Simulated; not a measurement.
**TaN: biaxial strain −0.76 %, plane normal [001], relaxed out of plane**

Consider TaN in the rock salt structure (space group Fm-3m, No. 225; a = 4.417 Å). Axes: x, y, z lie along the cube axes.

One thing is altered: compressive biaxial strain of 0.76 % in the plane normal to [001], as in epitaxy on a mismatched substrate; the out-of-plane cell vector and the atoms relax.

Method: PBE, PAW, cutoff 420 eV, no spin-orbit coupling. Settings: 18×18×18 k-points, 0.05 eV Fermi–Dirac smearing.

```tsv
quantity	base	changed	shift
volume per atom	10.77 Å³	10.64 Å³	-0.13 Å³
space group	Fm-3m (No. 225)	I4/mmm (No. 139)	–
shortest interatomic distance	2.209 Å	2.192 Å	-0.017 Å
energy relative to the base (free energy F)	0 meV/atom	+3.2 meV/atom	+3.2 meV/atom
band gap	zero	zero	–
out-of-plane strain (rough)	–	+0.31 %	–
mean in-plane stress (compression positive) (rough)	–	+6.3 GPa	–
```

Final structure (turned so that z lies along the plane normal):

```
CELL_PARAMETERS angstrom
      3.09958     0.00000     0.00000
      0.00000     3.09958     0.00000
      1.54979    -1.54979     2.21537
ATOMIC_POSITIONS crystal
  N  0.00000 0.00000 0.00000
  Ta 0.50000 0.50000 0.00000
```

Without a gap, meshes like the base's 18×18×18 leave anisotropic stresses uncertain by several tenths of a GPa, and small strain energies with them. No phonon test of stability was made. All final runs are without spin polarisation. This is not the structure that TaN has at room temperature and ambient pressure.
